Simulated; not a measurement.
The parent structure is TiPbO$_{3}$ in the cubic perovskite structure (space group Pm-3m, No. 221).

TiPbO₃ has the cubic space group Pm-3m (No. 221), the cubic perovskite structure, Pearson symbol cP5. Lattice parameters: a = b = c = 3.966 Å, α = β = γ = 90.00°. Pb on 1a is surrounded by 12 O at 2.805 Å (cuboctahedral). Ti on 1b is surrounded by 6 O at 1.983 Å (octahedral). O on 3c is surrounded by 2 Ti at 1.983 Å and 4 Pb at 2.805 Å (octahedral). (Neighbours: up to the widest gap in distance over summed covalent radii, below 1.35, at either atom; cation-cation and far metal-metal contacts left out.)

Computed with PBE, PAW, 420 eV (without spin-orbit coupling).

One change was made to it. Results:

```json
[
 {"quantity": "band gap", "base": "1.66 eV", "after": "1.67 eV"},
 {"quantity": "lattice parameter a", "base": "3.966 Å", "after": "3.982 Å"},
 {"quantity": "smallest direct gap", "base": "1.66 eV", "after": "1.67 eV"}
]
```

Problem. Which of these changes matches the shifts?
A) P = 3 GPa
B) P = 30 GPa
C) P = −2 GPa

Solution. C, P = −2 GPa. For comparison, the band gap in the other runs: P = 30 GPa gives 1.44 eV; P = 3 GPa gives 1.64 eV.

With Pb present, leaving out spin-orbit coupling can shift gaps and masses markedly. Relaxations keep the symmetry of their start, so a distortion to a lower symmetry or another phase is not found. At ambient conditions real PbTiO₃ is tetragonal and ferroelectric; the cubic cell here is its high-temperature structure, held by symmetry. No spin polarisation for TiPbO3.
